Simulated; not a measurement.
Consider this model of amorphous Nb$_{16}$O$_{42}$Ti.

```yaml
crystal:
  lattice:
    - [9.54066, 0.00000, 0.00000]
    - [0.00000, 9.54066, 0.00000]
    - [0.00000, 0.00000, 9.54066]
  atoms:
    - { symbol: Nb, position: [0.63536, 0.11208, 0.50298] }
    - { symbol: Nb, position: [0.72407, 0.05789, 0.88900] }
    - { symbol: Nb, position: [0.02604, 0.70286, 0.36405] }
    - { symbol: Nb, position: [0.37899, 0.99976, 0.09568] }
    - { symbol: Nb, position: [0.53024, 0.34585, 0.05403] }
    - { symbol: Nb, position: [0.32511, 0.88399, 0.47633] }
    - { symbol: Nb, position: [0.73548, 0.53732, 0.45506] }
    - { symbol: Nb, position: [0.98644, 0.30579, 0.48340] }
    - { symbol: Nb, position: [0.90029, 0.52617, 0.05426] }
    - { symbol: Nb, position: [0.15661, 0.28764, 0.19250] }
    - { symbol: Nb, position: [0.23624, 0.41162, 0.75440] }
    - { symbol: Nb, position: [0.77908, 0.88985, 0.22704] }
    - { symbol: Nb, position: [0.30658, 0.76666, 0.83975] }
    - { symbol: Nb, position: [0.90502, 0.72967, 0.73399] }
    - { symbol: Nb, position: [0.56636, 0.72411, 0.03600] }
    - { symbol: Nb, position: [0.10501, 0.05049, 0.76073] }
    - { symbol: O, position: [0.05378, 0.37915, 0.05360] }
    - { symbol: O, position: [0.00446, 0.15182, 0.59801] }
    - { symbol: O, position: [0.07910, 0.83106, 0.78836] }
    - { symbol: O, position: [0.50084, 0.69699, 0.85068] }
    - { symbol: O, position: [0.75169, 0.60512, 0.63098] }
    - { symbol: O, position: [0.18831, 0.35464, 0.39770] }
    - { symbol: O, position: [0.91354, 0.57287, 0.86251] }
    - { symbol: O, position: [0.51415, 0.95748, 0.50811] }
    - { symbol: O, position: [0.21776, 0.58695, 0.85413] }
    - { symbol: O, position: [0.35821, 0.79180, 0.04921] }
    - { symbol: O, position: [0.97852, 0.87020, 0.27221] }
    - { symbol: O, position: [0.80332, 0.00527, 0.07547] }
    - { symbol: O, position: [0.57495, 0.86363, 0.19198] }
    - { symbol: O, position: [0.56068, 0.96354, 0.94339] }
    - { symbol: O, position: [0.34535, 0.77286, 0.64625] }
    - { symbol: O, position: [0.41390, 0.36812, 0.91124] }
    - { symbol: O, position: [0.77674, 0.32071, 0.48363] }
    - { symbol: O, position: [0.75262, 0.42102, 0.11556] }
    - { symbol: O, position: [0.27719, 0.97036, 0.87936] }
    - { symbol: O, position: [0.33144, 0.96099, 0.28303] }
    - { symbol: O, position: [0.76906, 0.71371, 0.06696] }
    - { symbol: O, position: [0.07348, 0.41711, 0.64677] }
    - { symbol: O, position: [0.02274, 0.61897, 0.17558] }
    - { symbol: O, position: [0.94438, 0.08066, 0.85609] }
    - { symbol: O, position: [0.35500, 0.36731, 0.20660] }
    - { symbol: O, position: [0.77160, 0.70320, 0.34848] }
    - { symbol: O, position: [0.49018, 0.23295, 0.44073] }
    - { symbol: O, position: [0.94295, 0.51015, 0.41249] }
    - { symbol: O, position: [0.35742, 0.42828, 0.60882] }
    - { symbol: O, position: [0.49600, 0.15638, 0.12895] }
    - { symbol: O, position: [0.21964, 0.72144, 0.39527] }
    - { symbol: O, position: [0.21642, 0.12655, 0.10120] }
    - { symbol: O, position: [0.21063, 0.00125, 0.56671] }
    - { symbol: O, position: [0.78458, 0.86017, 0.79143] }
    - { symbol: O, position: [0.96993, 0.76241, 0.54800] }
    - { symbol: O, position: [0.52718, 0.54933, 0.10239] }
    - { symbol: O, position: [0.75631, 0.02952, 0.37188] }
    - { symbol: O, position: [0.54335, 0.51135, 0.40345] }
    - { symbol: O, position: [0.20336, 0.21856, 0.79894] }
    - { symbol: O, position: [0.99987, 0.21940, 0.29906] }
    - { symbol: O, position: [0.66796, 0.23731, 0.93722] }
    - { symbol: O, position: [0.68830, 0.11019, 0.68680] }
    - { symbol: Ti, position: [0.39162, 0.39026, 0.41083] }
```

Methods: PBE, scalar-relativistic without spin-orbit coupling; r2SCAN, scalar-relativistic without spin-orbit coupling; HSE06, scalar-relativistic without spin-orbit coupling. Neutral PBE cell, which sets geometry, pressure and energy: sampling: a 2×2×2 Γ-centred mesh; Fermi-Dirac width 0.02 eV; no spin polarisation. Exact exchange is cut at the faces of this 10 Å cell, which leaves hybrid gaps a finite-size error.

The cell was made by melting and quenching with the CHGNet potential and then relaxed with DFT. O atoms were pushed apart under 1.9 Å during the dynamics, to hinder bonds among them. The hot cell started wider than the set density and was brought back towards it in steps. It is the lowest in DFT energy of 2 quenches. It is a model cell: composition and starting density were chosen by hand, and all elements were melted together. No dispersion term was used. Its density started from a set value of 4.26 and ended at 4.22 g/cm³. The quench (nominally 210 K/ps over its main leg) was far faster than any real one, so the model tends to hold more defects than a real film. A cell of this size samples the disorder only roughly. The volume was free in the relaxation, at fixed shape.

Task: Give the pressure, the energy against reference phases and the spacing of the highest filled and lowest empty levels.

Result: 
The pressure on a 2×2×2 Γ-centred mesh is 0.06 GPa. The largest force and stress component on that mesh (the relaxation ran on the zone centre alone) is 0.14 eV/Å and 1.5 GPa, the energy relative to Nb2O5 (C2/m) + anatase TiO2 (lowest mix at this level among the phases computed, not always the ambient ones) is 0.096 eV/atom and the gap on a 2×2×2 Γ-centred mesh (PBE) is 2.89 eV. The gap at the zone centre (PBE) comes out as 2.99 eV. The gap at the zone centre (r2SCAN) comes out as 3.36 eV, the gap at the zone centre (HSE06) is 4.39 eV and the distance between the nearest levels spread over more than a fifth of the atoms or a third of the atoms of their main element (six at least) (PBE, zone centre) is 2.99 eV.

Task: At PBE and the zone centre, how localised are the states just below and above the Fermi level (participation number: the atoms over which a state spreads)?

Result: The highest filled state is spread over 18.5 atoms' worth, largest on O35, with weights by element (charge in smoothed Voronoi cells) O 0.96, Nb 0.04, Ti 0.00. The lowest empty state is spread over 23.5 atoms' worth, largest on Ti59, with weights by element (charge in smoothed Voronoi cells) Nb 0.61, O 0.30, Ti 0.09.

Cut-offs for bonds: Nb-Nb 3.12 Å, Nb-O 2.60 Å, Nb-Ti 3.12 Å, O-O 1.58 Å, O-Ti 2.49 Å, Ti-Ti 3.12 Å. Two cations that share two anions don't count as bonded, nor two that share one unless they lie closer than Nb-Nb 3.04 Å, Nb-Ti 3.04 Å, Ti-Ti 3.04 Å.

Added carriers, by PBE, scalar-relativistic without spin-orbit coupling on the zone centre alone. Charged cells keep the cell fixed and stand in a uniform background, with no image correction, at a width of 0.01 eV; where the count is odd the moment is locked at 1 μB, unless the neutral cell bore moments. Each starts from the undistorted neutral geometry alone. PBE's self-interaction favours spread-out carriers, so it can miss traps that a hybrid finds.

Task: What happens at PBE when the cell takes an extra electron and the atoms relax?

Result: Relaxation lowers the charged cell by 0.08 eV. The largest moves are Nb1 0.17 Å, O24 0.14 Å, Nb6 0.08 Å, O52 0.08 Å. The level that holds the added charge spreads over 19.2 atoms' worth, most on Nb1 (weight 0.14): a carrier spread over the cell. No bond crosses its cut-off with a change of over 0.15 Å (metal-metal contacts aside). Made neutral again at that geometry, the cell lies +0.11 eV from the neutral start.

Task: What happens at PBE when the cell takes a hole and the atoms relax?

Result: Relaxation lowers the charged cell by 0.27 eV. The largest moves are O41 0.28 Å, O22 0.19 Å, O32 0.14 Å, O30 0.11 Å. The level that was emptied spreads over 4.0 atoms' worth, most on O46 (weight 0.39): a localised (trapped) carrier, which neighbours of that atom can share. No bond crosses its cut-off with a change of over 0.15 Å (metal-metal contacts aside). Made neutral again at that geometry, the cell lies +0.79 eV from the neutral start.
